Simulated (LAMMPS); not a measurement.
Impacts with the tilt varied (azimuth 22°, or 0° at normal incidence); first case: 34 independent impacts of a 200 eV C atom on a fresh (001) slab of C (diamond structure) at 300 K, 0° from the normal (azimuth 0°), each followed for 5.2 ps in a slab 38 Å deep.

All values are model results, not measurements: classical MD, pair style tersoff/zbl, file SiC.tersoff.zbl (LAMMPS).

```tsv
tilt (°)	sputter yield	vacant sites below 4 Å	mean depth of stopped ions	reflected
0	0 atoms/ion	0.32 ± 0.08	2.1 ± 0.2 Å	0 of 34
7	0.19 ± 0.07 atoms/ion	0.12 ± 0.06	2.3 ± 0.3 Å	0 of 32
45	0.7 ± 0.1 atoms/ion	0.06 ± 0.04	4.2 ± 0.4 Å	3 of 33
65	1.1 ± 0.2 atoms/ion	0	0.2 ± 0.3 Å	17 of 28
```

Caution: no electronic stopping, which lengthens ranges.

Caution: depths under zero lie above the old surface, the extra atoms can include the ion, and sites are counted after a short relaxation.

Caution: the (001) face starts bulk-cut, without dimer rows.

Errors shown are sampling errors alone.
